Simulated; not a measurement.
Cell of (ZnSe)9/(CdSe)7 wurtzite (0001) superlattice on ZnSe (ZnSe held in this type, which need not be the stable form), relaxed at this level with a, b, angles of the cell held:

```xyz
32
Lattice="4.0476 0.0000 0.0000 -2.0238 3.5053 0.0000 0.0000 0.0000 56.5753" Properties=species:S:1:pos:R:3 pbc="T T T"
Zn     0.0000     2.3369     0.0229
Se     0.0000     2.3369     2.5024
Zn     2.0238     1.1684     3.3461
Se     2.0238     1.1684     5.8252
Zn     0.0000     2.3369     6.6687
Se     0.0000     2.3369     9.1473
Zn     2.0238     1.1684     9.9914
Se     2.0238     1.1684    12.4701
Zn     0.0000     2.3369    13.3143
Se     0.0000     2.3369    15.7929
Zn     2.0238     1.1684    16.6373
Se     2.0238     1.1684    19.1158
Zn     0.0000     2.3369    19.9604
Se     0.0000     2.3369    22.4392
Zn     2.0238     1.1684    23.2838
Se     2.0238     1.1684    25.7626
Zn     0.0000     2.3369    26.5998
Se     0.0000     2.3369    29.0669
Cd     2.0238     1.1684    30.2271
Se     2.0238     1.1684    32.8721
Cd     0.0000     2.3369    34.0376
Se     0.0000     2.3369    36.6830
Cd     2.0238     1.1684    37.8486
Se     2.0238     1.1684    40.4940
Cd     0.0000     2.3369    41.6596
Se     0.0000     2.3369    44.3050
Cd     2.0238     1.1684    45.4704
Se     2.0238     1.1684    48.1160
Cd     0.0000     2.3369    49.2811
Se     0.0000     2.3369    51.9267
Cd     2.0238     1.1684    53.0941
Se     2.0238     1.1684    55.7507
```

Calculation: PBE (plane waves to 420 eV, PAW). Spin–orbit coupling is left out. Its k-point mesh 9×9×1, Fermi–Dirac width 0.01 eV.

Problem. Give the plane-averaged electrostatic potential energy of an electron along the normal (the smooth PAW potential), about its mean over the cell.

Solution. 
```tsv
z (Å)	V (eV)
0.000	-5.14
0.589	0.37
1.326	4.46
1.915	0.73
2.505	-2.16
3.241	-5.65
3.831	-0.42
4.420	4.36
5.009	2.68
5.746	-1.54
6.335	-5.80
6.925	-2.57
7.661	4.18
8.251	3.45
8.840	-0.47
9.577	-5.36
10.166	-3.22
10.755	2.62
11.345	4.61
12.081	-0.07
12.671	-3.60
13.260	-5.11
13.996	1.87
14.586	4.77
15.175	1.24
15.912	-2.82
16.501	-5.50
17.090	-0.44
17.680	4.58
18.416	1.95
19.006	-1.06
19.595	-5.37
20.332	-1.18
20.921	4.34
21.510	3.99
22.247	-0.60
22.836	-4.86
23.426	-3.21
24.162	3.91
24.752	4.54
25.341	0.35
25.930	-3.08
26.667	-3.84
27.256	1.96
27.846	5.22
28.582	1.27
29.172	-0.70
29.761	-3.62
30.498	-1.57
31.087	2.81
31.676	5.16
32.266	1.81
33.002	-0.89
33.592	-3.66
34.181	-2.22
34.918	2.89
35.507	5.05
36.096	1.60
36.833	-1.09
37.422	-3.73
38.012	-2.23
38.748	2.96
39.338	4.94
39.927	1.39
40.516	-0.59
41.253	-3.79
41.842	-2.25
42.431	1.76
43.168	4.82
43.757	1.20
44.347	-0.76
45.083	-3.84
45.673	-2.26
46.262	1.84
46.851	4.78
47.588	1.00
48.177	-0.94
48.767	-4.05
49.503	-2.27
50.093	1.92
50.682	4.69
51.419	0.82
52.008	-1.11
52.597	-4.15
53.187	-2.88
53.923	1.91
54.513	4.44
55.102	1.09
55.839	-2.90
56.428	-5.98
```
